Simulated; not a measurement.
**What biaxial strain +0.18 %, plane normal [001], relaxed out of plane does to PbS**

The reference is PbS in the rock salt structure (space group Fm-3m, No. 225; a = 5.974 Å). Axes: x, y, z lie along the cube axes.

The change: biaxial strain +0.18 %, plane normal [001], relaxed out of plane (Cartesian); in-plane vectors clamped, the third vector and the atoms free.

Method: r2SCAN, PAW, 500 eV (no spin-orbit coupling). Γ-centred 10×10×10 mesh, Fermi–Dirac width 0.05 eV.

The volume per atom grows by 0.09 Å³ (26.65 Å³ → 26.74 Å³) and the space group becomes I4/mmm (No. 139) (base: Fm-3m (No. 225)). The energy hardly moves and the pressure (mean of the normal stresses, compression positive) drops by 0.183 GPa, from 0.01 GPa to -0.18 GPa. The band gap goes up by 0.01 eV to 0.70 eV and the gap character amounts to direct at N. The electron mass stays 0.19 mₑ along k, 0.17 mₑ across (at L) and the hole mass stays 0.23 mₑ along k, 0.13 mₑ across (at L). The valley order (the lowest conduction-band minima on the path, energy above the VBM, named in the base's zone) goes from L along ⟨111⟩ 0.69 eV; a point along ⟨110⟩, about 0.6 Å⁻¹ from Γ 1.58 eV to L along [1-1-1] 0.70 eV; a point along [1-10], about 0.6 Å⁻¹ from Γ 1.59 eV and the out-of-plane strain comes out as -0.04 %. The mean in-plane stress (compression positive) is -0.3 GPa.

Spin-orbit coupling, missing from the scalar runs, can matter with Pb. Effective masses come from finite differences of ±0.01 Å⁻¹. Along k means along the line from Γ to the band edge. Whether these cells are dynamically stable was not tested. k-point labels follow each cell's own Brillouin zone.
